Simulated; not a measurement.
Base system: ScAl3 in the Cu3Au type structure (space group Pm-3m, No. 221; a = 4.1067 Å; relaxed with 0.1 eV smearing). Axes: x, y, z lie along the cube axes.

The values are results of an electronic-structure code, PBE, PAW, cutoff 420 eV, scalar-relativistic without spin-orbit coupling, not measurements.

Modification: uniaxial strain ε_zz = +1.06 %, all other strain components held at zero, atoms relaxed at fixed cell.

Predict the stress tensor and what it implies for the stiffness.

Stress of the strained cell less that of the base (GPa, compression positive):
```
   -0.4     0.0     0.0
    0.0    -0.4     0.0
    0.0     0.0    -1.8
```

Then −Δσ_ii/ε with ε = 0.0106 gives relaxed-ion elastic constants: C33 ≈ 174 GPa, C13 ≈ 38 GPa and C23 ≈ 38 GPa.

Stability against distortions was not tested. All final runs are without spin polarisation.
